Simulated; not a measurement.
Starting structure for Ge on the (100) surface of silicon (2x1 monohydride; a constructed slab, bottom: dihydride, held), one in a cell of 60 Å², started at the site 'bridge H-H (span 3.9 Å)'.

```yaml
crystal:
  lattice:
    - [7.73575, 0.00000, 0.00000]
    - [0.00000, 7.73575, 0.00000]
    - [0.00000, 0.00000, 31.00000]
  atoms:
    - { symbol: Si, position: [0.25000, 0.00000, 0.34078] }
    - { symbol: Si, position: [0.25000, 0.50000, 0.34078] }
    - { symbol: Si, position: [0.75000, 0.00000, 0.34078] }
    - { symbol: Si, position: [0.75000, 0.50000, 0.34078] }
    - { symbol: Si, position: [0.25000, 0.25000, 0.38489] }
    - { symbol: Si, position: [0.25000, 0.75000, 0.38489] }
    - { symbol: Si, position: [0.75000, 0.25000, 0.38489] }
    - { symbol: Si, position: [0.75000, 0.75000, 0.38489] }
    - { symbol: Si, position: [0.99769, 0.25000, 0.42884] }
    - { symbol: Si, position: [0.99769, 0.75000, 0.42884] }
    - { symbol: Si, position: [0.50231, 0.25000, 0.42884] }
    - { symbol: Si, position: [0.50231, 0.75000, 0.42884] }
    - { symbol: Si, position: [0.99497, 0.00000, 0.47285] }
    - { symbol: Si, position: [0.99497, 0.50000, 0.47285] }
    - { symbol: Si, position: [0.50503, 0.00000, 0.47285] }
    - { symbol: Si, position: [0.50503, 0.50000, 0.47285] }
    - { symbol: Si, position: [0.25000, 0.00000, 0.51392] }
    - { symbol: Si, position: [0.25000, 0.50000, 0.51392] }
    - { symbol: Si, position: [0.75000, 0.00000, 0.51978] }
    - { symbol: Si, position: [0.75000, 0.50000, 0.51978] }
    - { symbol: Si, position: [0.25000, 0.25000, 0.55662] }
    - { symbol: Si, position: [0.25000, 0.75000, 0.55662] }
    - { symbol: Si, position: [0.75000, 0.25000, 0.56513] }
    - { symbol: Si, position: [0.75000, 0.75000, 0.56513] }
    - { symbol: Si, position: [0.01449, 0.25000, 0.60510] }
    - { symbol: Si, position: [0.01449, 0.75000, 0.60510] }
    - { symbol: Si, position: [0.48551, 0.25000, 0.60510] }
    - { symbol: Si, position: [0.48551, 0.75000, 0.60510] }
    - { symbol: Si, position: [0.09406, 0.00000, 0.64432] }
    - { symbol: Si, position: [0.09406, 0.50000, 0.64432] }
    - { symbol: Si, position: [0.40594, 0.00000, 0.64432] }
    - { symbol: Si, position: [0.40594, 0.50000, 0.64432] }
    - { symbol: H, position: [0.39698, 0.00000, 0.31021] }
    - { symbol: H, position: [0.39698, 0.50000, 0.31021] }
    - { symbol: H, position: [0.10302, 0.00000, 0.31021] }
    - { symbol: H, position: [0.10302, 0.50000, 0.31021] }
    - { symbol: H, position: [0.89698, 0.00000, 0.31021] }
    - { symbol: H, position: [0.89698, 0.50000, 0.31021] }
    - { symbol: H, position: [0.60302, 0.00000, 0.31021] }
    - { symbol: H, position: [0.60302, 0.50000, 0.31021] }
    - { symbol: H, position: [0.02557, 0.00000, 0.68970] }
    - { symbol: H, position: [0.02557, 0.50000, 0.68970] }
    - { symbol: H, position: [0.47443, 0.00000, 0.68970] }
    - { symbol: H, position: [0.47443, 0.50000, 0.68970] }
    - { symbol: Ge, position: [0.02557, 0.25000, 0.71486] }
```

Method: PBE (plane waves to 420 eV, PAW).

Slab: 45 atoms, 11.8 Å thick at the start with caps and adatoms under the adsorbate (thin: gaps and levels are the slab's own); k 3x3x1, smearing 0.01 eV, dipole-corrected; 24 atoms held, the rest relaxed; start symmetry kept, larger cells not searched; spin-polarised, no spin-orbit, no U, no dispersion correction. Held atoms (counted from 1): 1, 2, 3, 4, 5, 6, 7, 8, 9, 10, 11, 12, 13, 14, 15, 16, 33, 34, 35, 36, 37, 38, 39, 40.

Which atoms move most when this structure relaxes, how far, and what energy is gained?

the energy falls by 0.89 eV; the adsorbate broke or entered a bond of the host. The run ends with a moment of 0.0 μB a cell. At the end it is bonded to 3 Si. In PBE it is, or lies within 0.03 eV of, the lowest of the starts that converged. Moves over a fifth of the largest (Å, atoms counted from 1):

| atom | Δx | Δy | Δz |
|---|---|---|---|
| Ge45 | -0.56 | 0.00 | -1.12 |
| H41 | 0.54 | -0.81 | 0.26 |
| H42 | 0.54 | 0.81 | 0.26 |
| Si29 | 0.27 | -0.11 | 0.35 |
| Si30 | 0.27 | 0.11 | 0.35 |
| H43 | 0.37 | 0.01 | -0.03 |
| H44 | 0.37 | -0.01 | -0.03 |

Path of the relaxation:

| step | E − E_final (eV) | largest force component (eV/Å) |
|---|---|---|
| 1 | 0.889 | 0.848 |
| 3 | 0.427 | 0.657 |
| 5 | 0.139 | 0.222 |
| 7 | 0.069 | 0.136 |
| 8 | 0.060 | 0.060 |
| 10 | 0.040 | 0.209 |
| 13 | 0.004 | 0.088 |
| 16 | 0.000 | 0.023 |
